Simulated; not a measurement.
Step 1 of the relaxation of Ge on the Si site (broken-bond start) in alpha cristobalite, charge −1: positions (Å) and forces (eV/Å). Level of theory: PBE, PAW (plane waves to 420 eV). 2×2×2 shifted k-points, spin-polarised from a moment of 1 μB. The relaxation began with Ge 0.95 Å off its site, one bond broken, and the other atoms on host sites, with small random moves. Other starts of this defect can end lower.

```
96
Lattice="10.1661 0.0000 0.0000 0.0000 10.1661 0.0000 0.0000 0.0000 14.1976" Properties=species:S:1:pos:R:3:forces:R:3 pbc="T T T"
Ge     0.9581     3.1588     2.0324   -2.0908   -2.7387    5.4181
Si     1.5385     1.4539     0.0028   -2.2673    1.4152    0.1604
Si     3.5780     3.5586     3.6000   -1.6030    2.2731   -2.8823
Si     4.0412     1.0411     5.3208   -0.2159    0.1341   -0.2731
O      0.4827     1.2216     5.8574   -0.0188    0.0419    0.3705
O      1.1727     0.4484     1.2432    0.6907    1.2970   -1.0408
O      1.2612     3.0342     0.5190    2.7944   -3.2295  -10.9890
O      2.0346     3.8186     3.0119    7.1898    2.4103    5.7867
O      3.0195     1.3245     6.5613    0.1162   -0.0282    0.0495
O      3.7724     2.0701     4.0809    0.3511   -1.9703    1.1558
O      3.8656     4.6101     4.7884    0.1895    0.2397    0.7267
O      4.6356     3.8177     2.3471   -0.0926   -0.0723    0.3395
Si     1.0526     4.0333     8.8665   -0.2809    0.2250    0.5563
Si     1.4998     1.4931     7.1057   -0.3074    0.0868   -0.4825
Si     3.5811     3.5851    10.6459    0.1678    0.2246    0.7072
Si     4.0322     1.0450    12.4149    0.2188    0.1090    0.5036
O      0.4771     1.2182    12.9650   -0.0487   -0.2575   -0.2639
O      1.2282     0.4677     8.3390    0.0544    0.3293   -0.0704
O      1.3103     3.0245     7.6365    0.1680   -0.4745   -0.2500
O      2.0622     3.7697    10.1187   -0.2155   -0.0415   -0.3826
O      3.0260     1.3136    13.6590    0.9458   -0.2868   -0.3055
O      3.7641     2.0576    11.1880   -0.0901    0.2877   -0.4601
O      3.8603     4.5992    11.8825    0.1774   -0.0129   -0.2621
O      4.6083     3.8638     9.4170    0.0152   -0.1008   -0.1830
Si     1.0507     9.1217     1.7669    0.0147   -2.1676   -0.0521
Si     1.4975     6.6276    -0.0323   -1.6908   -4.6872    6.2140
Si     3.5865     8.6806     3.5494   -0.3693   -0.6835   -0.5000
Si     4.0323     6.1299     5.3325    0.1568    0.1207   -1.2851
O      0.4724     6.3017     5.8659    0.2843    0.1068    0.4271
O      1.2785     5.5754     1.2140    0.0448    1.8407   -1.6377
O      1.3210     8.1069     0.5410   -0.1176    2.8107    0.0177
O      2.0740     8.8537     3.0118   -0.1021    0.3168    0.0895
O      3.0172     6.3955     6.5530   -0.2736    0.1113    0.5535
O      3.7632     7.1534     4.0803    0.2724   -0.2560    0.6996
O      3.8489     9.6879     4.7889    0.1578    0.3549    0.4064
O      4.6112     8.9406     2.3202    0.3803    0.1703   -0.1018
Si     1.0480     9.1222     8.8818   -0.1444   -0.4786   -0.0446
Si     1.5010     6.5759     7.1044   -0.2921   -0.0165   -0.6170
Si     3.5832     8.6747    10.6545    0.4568   -0.4788    0.2960
Si     4.0430     6.1331    12.4273   -1.8334   -0.0384    1.6764
O      0.5347     6.2988    12.9541   -3.7046    0.0572   -3.4336
O      1.2228     5.5567     8.3279    0.0606   -0.1358    0.2346
O      1.3222     8.0968     7.6413   -0.0195    0.2205    0.2071
O      2.0745     8.8503    10.1093   -0.3044    0.1218   -0.1423
O      2.9630     6.3758    13.6708    4.8086    0.1405   -3.1824
O      3.7677     7.1424    11.1792    0.1043    0.4342   -0.3880
O      3.8550     9.6933    11.8936   -0.0490   -0.3531   -0.3315
O      4.6150     8.9373     9.4143   -0.3351    0.0195    0.1363
Si     6.1392     4.0335     1.7742   -0.6760    0.2319    0.3858
Si     6.5749     1.5018     0.0040    0.2781   -0.3286   -0.1854
Si     8.6170     3.6127     3.5465    3.4108   -1.0255   -2.2331
Si     9.1151     1.0392     5.3253    0.0411    1.1240   -1.4535
O      5.5632     1.2183     5.8589    0.1166    0.0311    0.2654
O      6.3008     0.4799     1.2367    0.0389   -0.1155    0.0132
O      6.4040     3.0113     0.5415    0.0465    0.2005   -0.1049
O      7.1484     3.7687     3.0208   -1.8834    0.3549   -0.6344
O      8.0943     1.3092     6.5616    0.0697   -0.0017    0.1722
O      8.8292     2.0559     4.0315   -0.0515   -0.8867    1.4403
O      8.9594     4.5538     4.7669    0.1188    2.6380    2.1808
O      9.7005     3.9040     2.2759   -7.2280    1.9927    2.5451
Si     6.1278     4.0403     8.8807    0.1392   -0.2548   -0.2260
Si     6.5798     1.4989     7.1060   -0.1487   -0.3764   -0.3692
Si     8.6646     3.5869    10.6434    0.6769    0.2400    0.4488
Si     9.1104     1.0442    12.4242    0.9468    0.1126    0.3108
O      5.5505     1.2278    12.9579    0.2435    0.0484    0.0854
O      6.3057     0.4715     8.3433    0.0454    0.4973   -0.2503
O      6.3982     3.0153     7.6275   -0.1218    0.4891    0.4931
O      7.1545     3.7742    10.1107   -0.5160   -0.0213   -0.3069
O      8.1089     1.3127    13.6594   -0.7076    0.0601    0.2442
O      8.8442     2.0716    11.1884   -0.0501   -0.2106   -0.1197
O      8.9337     4.6013    11.8838   -0.1654   -0.0563   -0.3239
O      9.6893     3.8569     9.4020    0.0171   -0.0411    0.0046
Si     6.1388     9.1154     1.7756   -0.4150    0.1928    0.1475
Si     6.5822     6.5705     0.0034    0.0650    0.3652   -0.0954
Si     8.6653     8.6744     3.5438    0.9829   -0.1677   -0.3896
Si     9.1191     6.1371     5.3301    0.1658   -1.4921   -1.2177
O      5.5642     6.3029     5.8658    0.0027    0.0696    0.2190
O      6.3125     5.5654     1.2323   -0.0994   -0.5050    0.3616
O      6.3979     8.1081     0.5421    0.0980   -0.4088   -0.3106
O      7.1479     8.8497     3.0209   -0.2805    0.0673   -0.0601
O      8.0991     6.3904     6.5585   -0.2506    0.0410    0.3547
O      8.8520     7.1503     4.0955   -0.1974    0.1373    0.1507
O      8.9483     9.6937     4.7844   -0.1285   -0.3130    0.0991
O      9.6916     8.9449     2.3045   -0.6240   -0.0378    0.6264
Si     6.1248     9.1253     8.8713    0.2713   -0.4136    0.1511
Si     6.5791     6.5819     7.1062   -0.0028   -0.2226   -0.4183
Si     8.6640     8.6683    10.6500    0.2809    0.0935    0.4090
Si     9.1118     6.1279    12.4177    2.4827    0.0599    1.5495
O      5.5656     6.3034    12.9576    0.1640    0.0676   -0.0255
O      6.3166     5.5566     8.3399   -0.0211    0.1141    0.0146
O      6.4037     8.1053     7.6304   -0.0420    0.1571    0.1761
O      7.1519     8.8565    10.1051   -0.2815    0.0336   -0.1771
O      8.1001     6.3928    13.6669   -0.0195    0.0710   -0.3518
O      8.8474     7.1561    11.1899   -0.2190   -0.0279   -0.2996
O      8.9403     9.6839    11.8918   -0.1505   -0.0660   -0.3039
O      9.6872     8.9326     9.4144    0.2244    0.0913   -0.1638
```

The cell's energy here lies 5.85 eV above the relaxed end, reached after 12 steps.
